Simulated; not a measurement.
Data:

```yaml
crystal:
  lattice:
    - [6.27131, 0.00000, 0.00000]
    - [0.00000, 6.27131, 0.00000]
    - [0.00000, 0.00000, 6.42182]
  atoms:
    - { symbol: Cs, position: [0.00000, 0.00000, 0.00000] }
    - { symbol: Sn, position: [0.50000, 0.50000, 0.50000] }
    - { symbol: I, position: [0.50000, 0.00000, 0.50000] }
    - { symbol: I, position: [0.00000, 0.50000, 0.50000] }
    - { symbol: I, position: [0.50000, 0.50000, 0.00000] }
```

No spin polarisation.

Method: PBE/PAW, no spin-orbit coupling. Settings: 6×6×6 k-points, 0.05 eV Fermi–Dirac smearing.

Task: What is the computed gap character?

Result: Direct at A.

Task: Estimate the pressure (mean of the normal stresses, compression positive).

Result: -0.23 GPa.

Spin-orbit coupling, missing from the scalar runs, can matter with I. The cells carry an imposed strain or load. Stability against distortions was not tested. The cell was made from CsSnI3 in the cubic perovskite structure (space group Pm-3m, No. 221) by this change: uniaxial strain ε_zz = +2.40 %. Many cubic perovskites are stable only at high temperature; tilts and polar distortions were not tested.
